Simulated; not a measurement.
A (3,1) carbon nanotube, off equilibrium:

```xyz
52
Lattice="14.0000 0.0000 0.0000 0.0000 14.0000 0.0000 0.0000 0.0000 15.4002" Properties=species:S:1:pos:R:3 pbc="T T T"
C      8.3740     7.3386    14.0181
C      7.8039     8.1646    15.0053
C      8.2530     7.6576    12.6360
C      8.4151     7.0000    10.2668
C      6.4982     8.3231    14.6104
C      7.1706     8.4048    12.2412
C      6.1961     8.1646    13.2283
C      7.8039     8.1646     9.8719
C      6.8294     8.4048    10.8591
C      8.2530     7.6576     7.5026
C      7.5018     8.3231     8.4898
C      8.4151     7.0000     5.1334
C      8.0592     7.9384     6.1206
C      8.3740     7.3386     3.7513
C      5.7470     6.3424    15.2027
C      5.5849     7.0000    12.8335
C      5.9408     6.0616    13.8207
C      5.7470     7.6576    10.4642
C      5.6260     6.6613    11.4514
C      6.1961     8.1646     8.0950
C      5.6260     7.3386     9.0822
C      6.8294     8.4048     5.7257
C      5.9408     7.9384     6.7129
C      7.5018     8.3231     3.3565
C      6.4982     8.3231     4.3436
C      8.0592     7.9384     0.9872
C      7.1706     8.4048     1.9744
C      7.1706     5.5952    13.4258
C      8.0592     6.0616    14.4130
C      6.4982     5.6769    11.0565
C      7.5018     5.6769    12.0437
C      5.9408     6.0616     8.6873
C      6.8294     5.5952     9.6745
C      5.6260     6.6613     6.3180
C      6.1961     5.8354     7.3052
C      5.6260     7.3386     3.9488
C      5.7470     6.3424     4.9359
C      5.9408     7.9384     1.5795
C      5.5849     7.0000     2.5667
C      5.7470     7.6576     0.1974
C      8.3740     6.6613    11.6488
C      8.0592     6.0616     9.2796
C      7.5018     5.6769     6.9103
C      8.2530     6.3424     7.8975
C      6.8294     5.5952     4.5411
C      7.8039     5.8354     5.5283
C      6.1961     5.8354     2.1718
C      7.1706     5.5952     3.1590
C      6.4982     5.6769     0.7897
C      8.2530     6.3424     2.7641
C      7.8039     5.8354     0.3949
C      8.3740     6.6613     1.3821
```

Level of theory: PBE (plane waves to 420 eV, PAW). Mesh 1×1×6. No spin polarisation. One-dimensional cell, images about 11 Å apart. An idealised model, rolled from the flat sheet. Fermi–Dirac width 0.05 eV.

### Question
What forces act on the atoms (eV/Å, in the order given)?

### Answer
```tsv
atom	Fx	Fy	Fz
C1	2.808	0.831	-1.814
C2	1.772	2.331	1.813
C3	2.653	1.239	1.813
C4	2.926	-0.135	1.814
C5	-1.163	2.687	-1.813
C6	0.218	2.920	-1.814
C7	-1.550	2.484	1.813
C8	1.550	2.484	-1.813
C9	-0.218	2.920	1.814
C10	2.527	1.479	-1.813
C11	1.163	2.687	1.813
C12	2.926	0.135	-1.814
C13	2.279	1.838	1.813
C14	2.873	0.568	1.814
C15	-2.527	-1.479	-1.813
C16	-2.926	-0.135	-1.814
C17	-2.279	-1.838	1.813
C18	-2.653	1.239	-1.813
C19	-2.873	-0.568	1.814
C20	-1.772	2.331	-1.813
C21	-2.808	0.831	1.814
C22	-0.487	2.888	-1.814
C23	-2.100	2.041	1.813
C24	0.910	2.783	-1.813
C25	-0.910	2.783	1.813
C26	2.100	2.041	-1.813
C27	0.487	2.888	1.814
C28	0.487	-2.888	-1.814
C29	2.100	-2.041	1.813
C30	-0.910	-2.783	-1.813
C31	0.910	-2.783	1.813
C32	-2.100	-2.041	-1.813
C33	-0.487	-2.888	1.814
C34	-2.808	-0.831	-1.814
C35	-1.772	-2.331	1.813
C36	-2.873	0.568	-1.814
C37	-2.653	-1.239	1.813
C38	-2.279	1.838	-1.813
C39	-2.926	0.135	1.814
C40	-2.527	1.479	1.813
C41	2.873	-0.568	-1.814
C42	2.279	-1.838	-1.813
C43	1.163	-2.687	-1.813
C44	2.527	-1.479	1.813
C45	-0.218	-2.920	-1.814
C46	1.550	-2.484	1.813
C47	-1.550	-2.484	-1.813
C48	0.218	-2.920	1.814
C49	-1.163	-2.687	1.813
C50	2.653	-1.239	-1.813
C51	1.772	-2.331	-1.813
C52	2.808	-0.831	1.814
```
